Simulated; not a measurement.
The parent structure is MgS in the rock salt structure (space group Fm-3m, No. 225; a = 5.155 Å). Axes: x, y, z lie along the cube axes.

Modification: biaxial strain +0.36 %, plane normal [001], relaxed out of plane (Cartesian); in-plane vectors clamped, the third vector and the atoms free.

Levels (PAW): PBE-D3(BJ) (420 eV, no SOC); r2SCAN (500 eV, scalar-relativistic without spin-orbit coupling); HSE06 (420 eV, no SOC).

One geometry, relaxed with PBE-D3(BJ), under each level:

```tsv
level	band gap	lowest conduction level above the VBM at special points	electron mass
PBE-D3(BJ)	2.81 eV	M 2.81 eV; X 2.84 eV; Γ 3.89 eV; S₀ 3.90 eV	0.52 mₑ along k, 0.30 mₑ across (at M)
r2SCAN	(withheld)	(withheld)	(withheld)
HSE06	3.83 eV	M 3.83 eV; X 3.86 eV; Γ 5.01 eV	–
```

### Question
Give the withheld r2SCAN results.

### Answer

- r2SCAN, band gap: 3.48 eV
- r2SCAN, lowest conduction level above the VBM at special points: M 3.48 eV; X 3.51 eV; Γ 4.82 eV; S₀ 4.54 eV
- r2SCAN, electron mass: 0.52 mₑ along k, 0.31 mₑ across (at M)

Single points use the geometry relaxed with PBE-D3(BJ). The hybrid gap comes from the SCF mesh plus the semilocal run's edge points and a few special points and is an upper bound. Effective masses come from finite differences of ±0.01 Å⁻¹. Along k means along the line from Γ to the band edge. Stability against distortions was not tested. The base started in Pnma and relaxed to Fm-3m at this level. Labels are those of the standard path for the cell's own space group.
